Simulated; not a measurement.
# Worked sum: reaction energy

Consider the reaction energy. Reaction: Mg (hcp) + 3/5 Mg(BN)8 (Cm) → 8/5 Mg(BN)3 (C2). The sign is products less reactants.

Mg(BN)3 (C2), 14 atoms in the cell; this is a structure built by hand that this text hasn't matched to a measured one. Conventional cell: a = 7.5013 Å, b = 4.3310 Å, c = 13.5562 Å, α = γ = 90.00°, β = 90.14°.

Mg(BN)8 (Cm), 17 atoms in the cell; this is a structure built by hand that this text hasn't matched to a measured one. Conventional cell: a = 8.678 Å, b = 5.010 Å, c = 9.984 Å, α = γ = 90.00°, β = 90.02°.

The program with PAW potentials; structures come from PBE+D3(BJ) relaxations, nuclei static, no net charge. The program runs with its default PAW set. Other levels take these structures. The lattices are those relaxed with PBE+D3(BJ), so at other levels the solids can be strained, which adds to the spread. Larger cells are relaxed on a coarser mesh till forces fall under 0.03 eV/Å, which some starts already meet. A dispersion term (D3(BJ), or D4 for r2SCAN) was computed beside these levels and is taken off wherever the name lacks it.

Total energies of the cells in eV, at zero smearing width. They compare only within one column; the weights balance every element.

```
cell          atoms  weight          PBE          LDA
------------  -----  ------  -----------  -----------
Mg(BN)3 (C2)     14    +8/5  -7099.58867  -6958.59661
Mg (hcp)          2      −1  -3847.59020  -3803.20682
Mg(BN)8 (Cm)     17    −6/5  -6261.67165  -6110.78310
```

PBE: 8/5 × (-7099.58867) − (-3847.59020) − 6/5 × (-6261.67165) = 2.254 eV; dividing by 2 gives 1.13 eV.

LDA: 8/5 × (-6958.59661) − (-3803.20682) − 6/5 × (-6110.78310) = 2.392 eV; dividing by 2 gives 1.20 eV.

What follows from the PBE value: Per mole of the reaction as written, 1.127 eV × 96.485 = 108.7 kJ.
